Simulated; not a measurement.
# Effect of holes 1.0×10^22 cm⁻³ on SnS

The reference is SnS (space group Pnma, No. 62; a = 10.912 Å, b = 3.954 Å, c = 4.111 Å).

One thing is altered: hole doping at 1.0×10^22 cm⁻³ (1.77 per cell), with a uniform compensating background at fixed cell and a 300 K Fermi–Dirac width.

All numbers come from PBEsol-D3(BJ) (plane waves to 420 eV, PAW, scalar-relativistic without spin-orbit coupling), earlier PAW set. Settings: 5×12×11 k-points, 0.0259 eV Fermi–Dirac smearing.

```tsv
quantity	base	changed	shift
gap between the host's bands	0.30 eV	zero	–
largest internal atomic displacement	–	0.954 Å	–
```

Cost of the whole job for the changed cell (relaxation, final SCF and bands): around 15 core-minutes (rough).

Charged cell with a jellium background: band edges are those of the host's band count, energies are not comparable with the neutral cell, and many-body gap narrowing is missing. In the doped cell the atoms relax from Pnma to the higher symmetry Immm, so the zero gap belongs to a different structure and isn't the effect of the holes on the Pnma bands alone. Stability against distortions was not tested. All final runs are without spin polarisation. A zero or small gap of SnS can be the functional's error rather than a property of the material.

The program is a code for electronic structure.
